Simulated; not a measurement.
System: double-hcp La. Method: LDA (PAW).

Run with plane-wave cutoff 520 eV, 18×18×6 k mesh (along the axes of the cell as run), Fermi–Dirac smearing of width 0.038 eV, scalar-relativistic PAW data made under PBE.

Computed at the level's own relaxed cell.

Elastic tensor (GPa, Voigt notation, ions relaxed):

```
   60.2    18.9     9.3     0.0     0.0     0.0
   18.9    60.2     9.3     0.0     0.0     0.0
    9.3     9.3    71.1     0.0     0.0     0.0
    0.0     0.0     0.0    17.4     0.0     0.0
    0.0     0.0     0.0     0.0    17.4     0.0
    0.0     0.0     0.0     0.0     0.0    20.6
```

**Question.** Work out the Voigt, Reuss and Hill averages of the bulk and shear moduli, Young's modulus and Poisson's ratio from the printed constants.

**Answer.** K_V = [C11 + C22 + C33 + 2(C12 + C13 + C23)]/9 = [191.5 + 2 × 37.5]/9 = 29.6 GPa. G_V = [191.5 − 37.5 + 3 × 55.4]/15 = 21.3 GPa. From the compliances S = C⁻¹, K_R = 29.6 and G_R = 20.4 GPa. Hill means: K = 29.6, G = 20.9 GPa. E = 9KG/(3K + G) = 51 GPa, ν = (3K − 2G)/(6K + 2G) = 0.21, K/G = 1.42.
